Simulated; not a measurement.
## GaAs (F-43m): band-edge transport data

```xyz
2
Lattice="0.0000 2.8296 2.8296 2.8296 0.0000 2.8296 2.8296 2.8296 0.0000" Properties=species:S:1:pos:R:3 pbc="T T T"
Ga     0.0000     0.0000     0.0000
As     1.4148     1.4148     1.4148
```

Calculation: HSE06 with spin-orbit coupling, rigid bands (plane waves, PAW). Cell: cell and atoms relaxed with PBEsol.

| Property | Result |
|---|---|
| band gap | 1.28 eV |
| electron conductivity mass (300 K, dilute) | 0.069 mₑ |
| hole conductivity mass (300 K, dilute) | 0.39 mₑ |
| effective density of states N_c (300 K) | 4.4e17 cm⁻³ |
| effective density of states N_v (300 K) | 1.2e19 cm⁻³ |
| density-of-states mass, electrons | 0.068 mₑ |
| density-of-states mass, holes | 0.62 mₑ |
| Seebeck coefficient, n-type 1e19 cm⁻³, 300 K | -50 μV/K |
| Seebeck coefficient, p-type 1e19 cm⁻³, 300 K | 239 μV/K |

Rigid bands; masses and Seebeck coefficients take one relaxation time τ for all states and one kind of carrier; polarons and phonon drag are left out. Geometry: cell and atoms relaxed with PBEsol.
